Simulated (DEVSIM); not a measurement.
System: Au/HfO2/SiO2/n-Si capacitor, at 400 K.

Layer 1 from the left is HfO2, thickness (nm) 9.80. Layer 2 from the left is SiO2, thickness (nm) 0.830. Layer 3 from the left is Si, thickness (nm) 490, Nd (cm⁻³) 7e16.

Metal gate on the left, work function 5.1 eV. Fixed charge at the semiconductor interface 2.1e11 cm⁻² (in units of +e); interface traps 2.1e10 cm⁻² eV⁻¹, uniform in energy, neutral level at 0.7 of the gap above the valence band.

This is a model device: material constants are rounded textbook-type values typed into the input, and sizes, dopings and lifetimes were drawn at random. Values at 300 K; Nc and Nv go as T^1.5, mobilities as T to minus their exponent, the gap by Varshni's rule with the affinity fixed.

HfO2: gap (eV) 5.7, affinity (eV) 2.5, permittivity 22. SiO2: gap (eV) 9, affinity (eV) 0.9, permittivity 3.9. Si: gap (eV) 1.124, affinity (eV) 4.05, permittivity 11.7, Nc (cm⁻³) 2.86e19, Nv (cm⁻³) 3.1e19, Varshni α (eV/K) 0.000473, Varshni β (K) 636.

Simulated with DEVSIM: 1D Poisson equation in equilibrium, Boltzmann statistics, complete ionisation; no quantum confinement or tunnelling. Metal contacts follow the ideal Schottky-Mott rule: no Fermi-level pinning, no interface dipoles.

Question: What does the simulation give for the threshold voltage (band bending 2φF)?

Answer: threshold voltage (band bending 2φF) 0.06 V.
